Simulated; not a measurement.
# Ta under a change: Ta vacancy, symmetric start

Base system: an 8-atom supercell of Ta in the bcc (W type) structure (space group Im-3m, No. 229; a = 3.320 Å) at its relaxed geometry.

Now apply this change: one Ta atom is removed, atoms relaxed at fixed cell.

The values are results of an electronic-structure code, PBE, PAW, cutoff 420 eV, spin-orbit coupling left out, not measurements. Settings: 7×7×7 k-points, 0.05 eV Fermi–Dirac smearing.

```json
{
  "pressure": "-7.5 GPa (base -0.1 GPa)",
  "energy_gained_by_relaxation": "0.00 eV",
  "largest_displacement_of_a_host_atom_from_its_site_in_the_perfect_cell": "0.00 Å",
  "mean_distance_from_the_defect_site_to_its_nearest_host_atoms": "5.43 bohr (base 5.43 bohr)"
}
```

Cost of the whole job for the changed cell (relaxation, final SCF and bands): roughly 10 core-seconds.

The cell is small, so the values are those of an ordered compound at a high defect concentration; dilute-limit values will differ. Every remaining atom sits on an inversion centre of this cell, so symmetry makes its force zero: the zero relaxation and unchanged distances follow from the choice of cell and don't show how atoms move around an isolated vacancy. Lower-symmetry arrangements were not tried, so this one may be a saddle. The final runs are not spin-polarised. The defect cell is not spin-polarised.
